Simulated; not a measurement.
**Worked example: self-consistent single point of FeAuO2 (R3m, 4 atoms in the cell) in the unnamed code**

Level of theory: PBEsol+U, default PAW files made with PBE (plane waves; the unnamed code).

Input:

Unnamed-code input:
```yaml
crystal:
  lattice:
    - [1.51854100, 0.87673000, 6.14904400]
    - [-1.51854100, 0.87673000, 6.14904400]
    - [0.00000000, -1.75346000, 6.14904400]
  atoms:
    - { symbol: Fe, position_ang: [-0.00000000, 0.00000000, 0.04999173], spin: 4.0 }
    - { symbol: Au, position_ang: [0.00000000, 0.00000000, 9.22356600] }
    - { symbol: O, position_ang: [0.00000000, 0.00000000, 7.17543628] }
    - { symbol: O, position_ang: [-0.00000000, -0.00000000, 11.27169572] }
basis:
  ecutwfc: 420.0
kpoints:
  mp_grid:
    grid: [9, 9, 9]
hamiltonian:
  xc: pbesol
  pseudopotentials:
    kind: paw
  hubbard:
    sites:
      - { species: Fe, l: d, u_eff: 5.3 }
magnetization:
  spin_polarized: true
scf:
  occupations:
    method: fermi_dirac
    width: 0.05
output:
  forces: true
  eigenvalues: true
  stress: true
```

Output, abridged:

```
WARN dft: RAYON_NUM_THREADS=1 ignored (pool sized by the plan → 1); use --threads N
basis.fft_grid_basis auto: the FFT boxes are laid along the combinations [[1, 0, -1], [0, 1, -1], [0, 0, 1]] of the cell's own vectors, 3.037, 3.037 and 6.394 …
Fe: projections on atomic orbitals take those of the free atom [Ne] 3s2 3p6 3d6 4s2, of charge +0.00 (hamiltonian.pseudopotentials.projection_atoms) …
Au: projections on atomic orbitals take those of the free atom [Kr 4d10 4f14] 5s2 5p6 5d10 6s1, of charge +0.00 …
O: projections on atomic orbitals take those of the free atom [He] 2s2 2p4, of charge +0.00 (hamiltonian.pseudopotentials.projection_atoms) …
Pseudopotentials: kind: paw
Pseudopotential: Fe, paw, valence charge 16
Pseudopotential: Au, paw, valence charge 19
Pseudopotential: O, paw, valence charge 6
Crystal: 4 atoms, lattice volume = 49.119 Å³
Basis set: ecut = 420 eV, 939 PW (Γ), FFT grids on a1−a3, a2−a3, a3, exchange–correlation on 48×48×90 points (8 copies of the dense FFT grid, shifted against one another)
Bands: 31, of which v1, the nominal top of the filled ones, is band 24 counted from 1 (23 counted from 0)
Symmetry: 6 space group operations
Space group: R3m (ITA 160), of the structure as read, at distance tolerance 3.7e-5 Å
Magnetic group: BNS 160.65 (UNI 1295), of the structure as read, at distance tolerance 3.7e-5 Å
k-points: 85 of 729 (time reversal used)
PAW frozen core: Fe, regenerated for the run's functional, and the local potential with it
PAW frozen core: Au, regenerated for the run's functional, and the local potential with it
PAW frozen core: O, regenerated for the run's functional, and the local potential with it
Initial density: superposition of atomic densities (chi_scale 0.1, normalization cell, long waves kept (reshape's long-wave potential 0.59 eV rms))
Starting moments: Σ|m| = 4 μB on 1 of 4 sites
Initial wavefunctions: pseudopotential atomic-orbital guess
Eigensolver: davidson
Functional: x = pbesol(κ = 0.804, μ = 0.12345679012345678), c = pbesol(β = 0.046)
SCF iter   1: F=—  HF=-18599.263255 eV  |F-HF|=—  |Δ(HF+E_count)|=         —  Δρ=5.29e-1 (↑1.88e-1 ↓5.29e-1)  dr2=4.60e2  dr2_m=2.05e1  M=0.066 μB ∫|m|=0.277 μB  β_m=0.30  ethr=3.10e-3  ⟨swp⟩=5.4  Hψ=19170  notcnv=0
all-band conjugate gradients solve this SCF's bands
preconditioner: auto → Kerker (q_TF=auto, 2.708 Å⁻¹)
spin=Collinear: Kerker preconditioning applied to the charge; magnetization (m = ρ↑ − ρ↓) channel mixes plain (no charge-response kernel on spin).
SCF iter   2: F=—  HF=-18576.167443 eV  |F-HF|=—  |Δ(HF+E_count)|=    2.31e1  Δρ=2.02e-1 (↑7.39e-2 ↓2.02e-1)  dr2=1.70e1  dr2_m=3.85e0  M=4.968 μB ∫|m|=4.968 μB  β_m=1.00  ethr=3.10e-3  ⟨swp⟩=4.0  Hψ=14839  notcnv=0  defer=239
SCF iter   3: F=—  HF=-18572.605046 eV  |F-HF|=—  |Δ(HF+E_count)|=    3.56e0  Δρ=7.69e-2 (↑5.58e-2 ↓7.69e-2)  dr2=5.28e0  dr2_m=7.15e-2  M=5.000 μB ∫|m|=5.000 μB  β_m=1.00  ethr=3.10e-3  ⟨swp⟩=3.5  Hψ=12160  notcnv=0  defer=333
   [... lines left out ...]
SCF iter  16: F=—  HF=-18573.444550 eV  |F-HF|=—  |Δ(HF+E_count)|=   7.63e-7  Δρ=1.62e-5 (↑1.29e-5 ↓1.62e-5)  dr2=3.14e-7  dr2_m=6.61e-9  M=4.999 μB ∫|m|=4.999 μB  β_m=0.95  ethr=2.21e-9  ⟨swp⟩=2.0  Hψ=8116  notcnv=0  defer=250
iter 17 met the thresholds in force, and the SCF goes on: an eigenvalue changes by 1.73 meV, over its tolerance of 0.50 meV (output.eigenvalues, Limitations)
SCF iter  17: F=-18573.444550 eV  HF=-18573.444550 eV  |F-HF|=5.82e-8  |Δ(HF+E_count)|=   7.55e-8  Δρ=8.15e-6 (↑3.46e-6 ↓8.15e-6)  dr2=7.17e-8  dr2_m=3.83e-9  M=4.999 μB ∫|m|=4.999 μB  β_m=0.92  ethr=2.13e-10  ⟨swp⟩=9.7  Hψ=22487  notcnv=0
SCF iter  18: F=-18573.444550 eV  HF=-18573.444550 eV  |F-HF|=1.86e-9  |Δ(HF+E_count)|=   4.65e-9  Δρ=1.97e-6 (↑1.06e-6 ↓1.97e-6)  dr2=6.32e-9  dr2_m=2.96e-10  M=4.999 μB ∫|m|=4.999 μB  ethr=1.53e-10  ⟨swp⟩=2.0  Hψ=15622  notcnv=0
SCF 1 converged in 18 iterations: F = -18573.444550 eV  dr2 = 6.32e-9
SCF converged after 18 iterations
an eigenvalue changed by more than its tolerance at an iteration that met the thresholds in force, so the SCF went on 1 time …
Magnetization: 4.9985 μB (25.9993 up, 21.0007 down)
Absolute magnetization: 4.9986 μB (∫|ρ↑−ρ↓|, with the PAW one-centre terms)
Spin contamination: 0.0052 ħ² per cell (⟨S²⟩ above its minimum at these occupations)
Per-site moments (μB) at R_I (Å): [(3.921373582176354, 0.8278804296089213), (0.06868334641508997, 0.8448535094999995), (0.26368439226489004, 0.8278804296089213), (0.2745456787573356, 0.8448535094999995)]
Free energy (F): -18573.444550 eV
Harris-Foulkes:  -18573.444550 eV  (|F-HF|=1.86e-9)
Internal energy: -18573.444136 eV  (E = F + TS)
E sigma→0 (E₀):  -18573.444343 eV
Entropy (-TS):   -0.000414 eV (-0.103 meV/atom)
Fermi energy:    13.825621 eV
--- Per-component energies (eV) ---
  E_band       = -637.271830
  E_kinetic    = 1286.503352
  E_local      = -5252.660319  (includes V_loc(G=0)·N_el)
  E_nonlocal   = 402.270599
  E_hartree    = 2137.360537
  E_xc         = -484.251591
  E_vxc        = -606.216515  (∫ρ·V_xc dr)
  E_hubbard    = 1.690951  (on-site DFT+U / exact-exchange correction)
  E_vhub       = -11.974566  (the Hubbard potential's part of the band-sum identity)
  E_paw        = -11205.225347  (= ΣΔE_a)
  E_vpaw       = -729.924312  (= ΣTr[D̂ρ^β])
  E_aug_tail   = 0.006809  (compensation charges beyond the density's cutoff)
  E_ewald      = -5459.698384
  E_core_change = 0.559257  (= ΣΔE_core)
  E_smearing   = -0.000414  (= −TS)
  E_closure    = 0.000000  (closes the sum)
  Σ components = -18573.444550   (vs F -18573.444550, Δ=0.00e0)
--- Forces (eV/Å), atoms counted from 1 ---
  atom   1  Fe     0.00000000    -0.00000000    -0.80061909
  atom   2  Au    -0.00000000     0.00000000     0.25988694
  atom   3  O      0.00000000     0.00000000     0.35391618
  atom   4  O      0.00000000    -0.00000000     0.18686109
  max |Σ_I F_I| component: 4.51e-5 eV/Å
--- Stress (GPa, compression-positive) ---
        2.451310       0.000000      -0.000000
        0.000000       2.451310      -0.000000
        0.000000      -0.000000       0.179518
  P = ⅓ Tr σ = 1.6940 GPa (16.940 kbar)
  The stress holds the Pulay correction. Without it, at fixed plane waves, as pw.x and ABINIT print it: P = 1.1467 GPa
--- Band table (eV; the first three rows and the last of 170) ---
  k-point 0 ↑: bands = ["-91.4639", "-78.8394", "-45.0113", "-44.8763", "-44.8763", "-43.1631", "-42.6932", "-42.6932", "-6.9466", "-5.3206", "3.2315", "3.8938", "3.8938", "5.0891", "5.0891", "6.8191", "7.4125", "9.3662", "10.0092", "10.0092", [...]
  k-point 1 ↑: bands = ["-91.4635", "-78.8388", "-45.0107", "-44.8812", "-44.8775", "-43.1620", "-42.7037", "-42.6959", "-6.8396", "-5.3537", "3.3725", "3.9170", "3.9864", "5.0400", "5.0522", "6.7565", "7.6990", "9.4417", "9.8052", "9.8532", [...]
  k-point 2 ↑: bands = ["-91.4625", "-78.8377", "-45.0091", "-44.8933", "-44.8805", "-43.1593", "-42.7300", "-42.7027", "-6.5590", "-5.4304", "3.7162", "4.0059", "4.1994", "4.9261", "5.0131", "6.6011", "8.2554", "8.9138", "9.2384", "9.3974", [...]
  k-point 84 ↓: bands = ["-91.4172", "-73.9019", "-43.0979", "-42.6541", "-42.6464", "-40.1397", "-40.0716", "-40.0668", "-6.1434", "-5.1010", "6.8788", "7.1811", "7.7616", "8.5995", "8.7689", "9.3671", "9.6717", "9.9760", "10.2612", "11.9605", [...]
Occupation matrices written to occupation_matrices
```

The run converged in 18 iterations.

The starting cell comes from a database of computed structures (which also holds hypothetical and non-ambient phases and stackings), without a prior relaxation at this level. Its lattice was rescaled by up to half a per cent. One atom was moved a little off its site on purpose. Spin-orbit coupling is off. With one magnetic atom in the cell only a parallel order is possible. With U or open f shells several self-consistent states can exist. The unnamed code's pressure includes its estimate of the finite-basis (Pulay) stress. Without the estimate this run gives 1.15 GPa.

These are the values that this program gave, and no reference: magnets with a U can end in a higher state.

Cost on one core of a shared machine: roughly 60 s.
